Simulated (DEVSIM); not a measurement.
System: Ti/ZrO2/p-Si capacitor, at 300 K.

```csv
layer (left to right),material,thickness (nm),Na (cm⁻³)
1,ZrO2,26.0,-
2,Si,1900,9.4e16
```

Metal gate on the left, work function 4.33 eV. Fixed charge at the semiconductor interface -1.06e12 cm⁻² (in units of +e); no interface traps.

The device is made up for the run: typed textbook-type constants, with dimensions and the other settings drawn at random. Values at 300 K.

| parameter | ZrO2 | Si |
|---|---|---|
| gap (eV) | 5.7 | 1.124 |
| affinity (eV) | 2.6 | 4.05 |
| permittivity | 25 | 11.7 |
| Nc (cm⁻³) | - | 2.86e19 |
| Nv (cm⁻³) | - | 3.1e19 |

Model (solved in DEVSIM): 1D Poisson equation in equilibrium, Boltzmann statistics, complete ionisation; no quantum confinement or tunnelling. Metal contacts follow the ideal Schottky-Mott rule: no Fermi-level pinning, no interface dipoles.

Tabulate band edges, carrier densities and field at -0.1 V on the gate.

Energies count from the Fermi level of the right contact; mesh points crowd at the junctions.

| x (μm) | Ec (eV) | Ev (eV) | n (cm⁻³) | p (cm⁻³) | field (V/cm) |
|---|---|---|---|---|---|
| 0.000 | 1.830 | -3.870 | < 1e2 | < 1e2 | 120000 |
| 0.001400 | 1.847 | -3.853 | < 1e2 | < 1e2 | 120000 |
| 0.004332 | 1.881 | -3.819 | < 1e2 | < 1e2 | 120000 |
| 0.01085 | 1.958 | -3.742 | < 1e2 | < 1e2 | 120000 |
| 0.02087 | 2.076 | -3.624 | < 1e2 | < 1e2 | 120000 |
| 0.02422 | 2.116 | -3.584 | < 1e2 | < 1e2 | 120000 |
| 0.02582 | 2.134 | -3.566 | < 1e2 | < 1e2 | 120000 |
| 0.02774 | 0.702 | -0.422 | 4.7e7 | 2.5e12 | 85000 |
| 0.03159 | 0.733 | -0.391 | 1.4e7 | 8.4e12 | 79000 |
| 0.04006 | 0.795 | -0.329 | 1300000 | 9.2e13 | 67000 |
| 0.05915 | 0.896 | -0.228 | 25000 | 4.6e15 | 39000 |
| 0.1262 | 0.973 | -0.151 | 1300 | 9.1e16 | 630 |
| 0.2534 | 0.974 | -0.150 | 1200 | 9.4e16 | ≈ 0 |
| 0.5400 | 0.974 | -0.150 | 1200 | 9.4e16 | ≈ 0 |
| 1.335 | 0.974 | -0.150 | 1200 | 9.4e16 | ≈ 0 |
| 1.665 | 0.974 | -0.150 | 1200 | 9.4e16 | ≈ 0 |
| 1.811 | 0.974 | -0.150 | 1200 | 9.4e16 | ≈ 0 |
| 1.875 | 0.974 | -0.150 | 1200 | 9.4e16 | ≈ 0 |
| 1.910 | 0.974 | -0.150 | 1200 | 9.4e16 | ≈ 0 |
| 1.920 | 0.974 | -0.150 | 1200 | 9.4e16 | ≈ 0 |
| 1.924 | 0.974 | -0.150 | 1200 | 9.4e16 | ≈ 0 |
| 1.926 | 0.974 | -0.150 | 1200 | 9.4e16 | ≈ 0 |
